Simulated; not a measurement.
## Response to strain in SnTe

Base system: SnTe in the rock salt structure (space group Fm-3m, No. 225; a = 6.409 Å). Axes: x, y, z lie along the cube axes.

Strains are applied to the cell and any free atomic positions relax.

Computed with an electronic-structure code, PBE, PAW, cutoff 420 eV, without spin-orbit coupling.

Notes on the quantities. energy relative to the base: free energy F.

```
variant                      energy relative to the base  volume per atom
---------------------------  ---------------------------  ---------------
base                                          0 meV/atom         32.91 Å³
tensor shear ε_xy = +2.00 %                +2.7 meV/atom         32.90 Å³
tensor shear ε_xy = +1.43 %                +1.4 meV/atom         32.90 Å³
tensor shear ε_xy = +0.86 %                +0.5 meV/atom         32.91 Å³
tensor shear ε_xy = +0.57 %                +0.2 meV/atom         32.91 Å³
tensor shear ε_xy = +1.14 %                +0.9 meV/atom         32.91 Å³
tensor shear ε_xy = +0.29 %                +0.1 meV/atom         32.91 Å³
tensor shear ε_xy = +1.71 %                +2.0 meV/atom         32.90 Å³
```

No phonon test of stability was made. The final runs are not spin-polarised.
